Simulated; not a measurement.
# A computed series for KMgF3: response to strain

Take KMgF3 in the cubic perovskite structure (space group Pm-3m, No. 221) as the base.

```
CELL_PARAMETERS angstrom
      4.05412     0.00000     0.00000
      0.00000     4.05412     0.00000
      0.00000     0.00000     4.05412
ATOMIC_POSITIONS crystal
  K  0.00000 0.00000 0.00000
  Mg 0.50000 0.50000 0.50000
  F  0.50000 0.00000 0.50000
  F  0.00000 0.50000 0.50000
  F  0.50000 0.50000 0.00000
```

Cartesian axes are those of the cell as printed.

Strains are applied to the cell and any free atomic positions relax.

Level of theory: PBE (PAW; 420 eV plane waves; no spin-orbit coupling).

| uniaxial strain ε_zz (%) | band gap (eV) |
|---|---|
| -3 | 7.17 |
| -2.4 | 7.13 |
| -1.2 | ? |
| -0.6 | 7.00 |
| 0 | 6.96 |

Fit E_g = E₀ + Dε (ε in %) to the rows shown and predict the withheld row.

Least squares on the printed values gives E₀ = 6.96 eV, D = -70.6 meV per % of strain (largest residual 0.00 eV); this predicts 7.04 eV, and the run gives 7.04 eV, in agreement.

Whether these cells are dynamically stable was not tested.
